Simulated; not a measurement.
## By hand: energy of one form of MoTe over another

Subject: the energy of one form of MoTe over another. The value is E(A) − E(B), in meV per atom.

A: MoTe (CsCl type, Pm-3m), 2 atoms in the cell; this is a structure built by hand that this text hasn't matched to a measured one; metallic (partly filled levels) with PBE; spin state with PBE: run without spin.
```xyz
2
Lattice="3.3370 0.0000 0.0000 0.0000 3.3370 0.0000 0.0000 0.0000 3.3370" Properties=species:S:1:pos:R:3 pbc="T T T"
Mo     0.0000     0.0000     0.0000
Te     1.6685     1.6685     1.6685
```

B: MoTe (rock salt, Fm-3m), 2 atoms in the cell; this is a structure built by hand that this text hasn't matched to a measured one; metallic (partly filled levels) with PBE; spin state with PBE: run without spin.
```xyz
2
Lattice="0.0000 2.7850 2.7850 2.7850 0.0000 2.7850 2.7850 2.7850 0.0000" Properties=species:S:1:pos:R:3 pbc="T T T"
Mo     0.0000     0.0000     0.0000
Te     2.7850     2.7850     2.7850
```

Method: PAW, neutral cells at 0 K with nuclei at rest, on structures from PBE. The program runs with its default PAW set. Other levels take these structures, unless marked own geometry. A dispersion term (D3(BJ), or D4 for r2SCAN) was computed beside these levels and is taken off wherever the name lacks it. Spin-orbit coupling is left out. No Hubbard U is applied. No phonons were computed, so the higher form may be unstable once its symmetry is let go.

Total energies of the cells in eV, at zero smearing width. They compare only within one column; the weights balance every element.

```csv
cell,atoms,weight,PBE,r2SCAN (own geometry)
A: MoTe (CsCl type),2,+1,-11935.27351,-11961.59181
B: MoTe (rock salt),2,−1,-11934.17012,-11960.56910
```

PBE: (-11935.27351) − (-11934.17012) = -1.103 eV; dividing by 2 atoms gives -552 meV/atom.

r2SCAN (own geometry): (-11961.59181) − (-11960.56910) = -1.023 eV; dividing by 2 atoms gives -511 meV/atom.

What follows from the PBE value: Against the thermal energy at 300 K, k_BT = 25.9 meV, the difference of 551.7 meV per atom is 21 k_BT. To turn the order at 1000 K, where k_BT = 86.2 meV, the higher one would need 6.4 k_B per atom more entropy.
